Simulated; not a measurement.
The reference is SnSe in the GeS type structure (space group Pnma, No. 62; a = 11.4932 Å, b = 4.1690 Å, c = 4.3845 Å; layered, stacked along the Cartesian x axis).

Level of theory: plane-wave PAW DFT at the PBE-D3(BJ) level (unnamed code 420 eV), no SOC.

One change was made to it. Results:

The shortest interatomic distance decreases by 0.314 bohr to 4.913 bohr; the density rises by 2.43 g/cm³, from 6.25 g/cm³ to 8.68 g/cm³.

Task: Name the change that was made.
A) pressure −2 GPa
B) pressure −1 GPa
C) pressure 2.1 GPa
D) pressure 30 GPa

Result: D, pressure 30 GPa. For comparison, the shortest interatomic distance in the other runs: pressure −1 GPa gives 5.247 bohr; pressure 2.1 GPa gives 5.185 bohr; pressure −2 GPa gives 5.278 bohr.

The mesh was chosen for an insulator and is coarse for the gapless case. Load acts through the strain it causes; cell and atoms are relaxed under it. Whether these cells are dynamically stable was not tested. No other phases were tried under pressure. The final runs are not spin-polarised. Along this pressure series the structure jumps between pressure 4.5 GPa and pressure 9 GPa; cells beyond that are another form of it. The program warned that a D3 coordination switch lies within reach, so dispersion energies are less smooth here.
